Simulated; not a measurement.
RbOH, pressure series

Start from RbOH (space group P2_1/m, No. 11; a = 4.147 Å, b = 4.119 Å, c = 5.959 Å, α = γ = 90.00°, β = 104.44°; a cell from a computed database, its experimental status unchecked).

Cell and atoms are relaxed at each pressure.

Levels (PAW): PBEsol (420 eV, no spin-orbit coupling); HSE06 (420 eV, no SOC).

```csv
pressure (GPa),"band gap, PBEsol (eV)","band gap, HSE06 (eV)"
0,3.20,4.98
0.9,3.33,5.12
2.1,?,?
4.5,3.69,5.53
9,4.03,5.91
15,4.38,6.17
```

Task: Fit E_g = E₀ + αP + βP² to the rows shown and predict the withheld row.

Result: Least squares on the printed values gives 

- PBEsol: E₀ = 3.22 eV, α = 114 meV/GPa, β = -2.4 meV/GPa² (largest residual 0.02 eV); this predicts 3.44 eV, and the run gives 3.46 eV, 0.02 higher
- HSE06: E₀ = 4.99 eV, α = 138 meV/GPa, β = -4.0 meV/GPa² (largest residual 0.01 eV); this predicts 5.26 eV, and the run gives 5.28 eV, 0.02 higher.

Single points use the geometry relaxed with PBEsol. HSE06 gaps are upper bounds (no full band path). Load acts through the strain it causes; cell and atoms are relaxed under it. No phonon test of stability was made. Competing high-pressure phases were not computed.
